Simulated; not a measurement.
Lattice thermal conductivity of ZnSe in the zinc blende structure at 300 K from the phonon Boltzmann equation with three-phonon and isotope scattering (plane waves, PAW). Reference run: PBEsol, third-order constants from a 54-atom supercell out to 5.2 Å, harmonic mesh 6×6×6, k mesh 6×6×6, scattering mesh 15×15×15. Dynamical quadrupoles are not included in the interpolation of the phonons between the solved wave vectors. Unless called populations, κ holds the coherence term between modes besides the Boltzmann populations.

```csv
run,highest ν (THz),κ (W/m/K)
"PBEsol, reference",7.35,22
LDA,7.56,24
PBE,7.04,18
r2SCAN,7.42,(withheld)
```

**Question.** Complete the blanks.

**Answer.** 
- r2SCAN, κ (W/m/K): 22

The PAW data sets were generated under PBE and serve the other functionals too.

The program is a quantum-chemistry and plane-wave code.
